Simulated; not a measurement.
Start of a relaxation of Ga(As,Sb) alloy cell Ga4As3Sb (zinc blende start), prepared with a machine-learned potential:

```xyz
16
Lattice="-0.0003 5.8711 5.8714 5.8711 0.0000 5.8711 5.8714 5.8711 -0.0003" Properties=species:S:1:pos:R:3 pbc="T T T"
Ga    -0.0615    -0.0458    -0.0615
Ga     2.9357     3.0549    -0.0001
Ga     2.9971    -0.0458     2.9971
Ga     5.8713     2.9182     2.9354
Ga    -0.0001     3.0549     2.9357
Ga     2.8741     5.8253     2.8741
Ga     2.9354     2.9182     5.8713
Ga     5.9326     5.8253     5.9326
Sb     1.4678     1.4425     1.4678
As     4.4212     4.4044     1.4853
As     4.4034     1.4805     4.4034
As     7.3214     4.4044     4.3855
As     1.4853     4.4044     4.4212
Sb     4.4034     7.3136     4.4034
As     4.3855     4.4044     7.3214
As     7.3389     7.3516     7.3389
```

Method: PBE (plane waves to 420 eV, PAW). Scalar-relativistic, without spin–orbit coupling. Its k-point mesh 4×4×4, Fermi–Dirac width 0.01 eV.

Held fixed: nothing of the cell; free forces relaxed under 0.03 eV/Å.

What does it relax into, and how much energy is released?

The energy falls by 0.027 eV, and the end has space group Amm2, which the start had and the run cannot lower.

```xyz
16
Lattice="0.0036 5.8744 5.8679 5.8715 0.0000 5.8715 5.8679 5.8744 0.0036" Properties=species:S:1:pos:R:3 pbc="T T T"
Ga    -0.0530    -0.0481    -0.0530
Ga     2.9340     3.0508     0.0018
Ga     2.9887    -0.0481     2.9887
Ga     5.8697     2.9259     2.9375
Ga     0.0018     3.0508     2.9340
Ga     2.8828     5.8262     2.8828
Ga     2.9375     2.9259     5.8697
Ga     5.9245     5.8262     5.9245
Sb     1.4679     1.4683     1.4679
As     4.4026     4.4068     1.4704
As     4.4036     1.4608     4.4036
As     7.3368     4.4068     4.4046
As     1.4704     4.4068     4.4026
Sb     4.4036     7.3426     4.4036
As     4.4046     4.4068     7.3368
As     7.3394     7.3351     7.3394
```
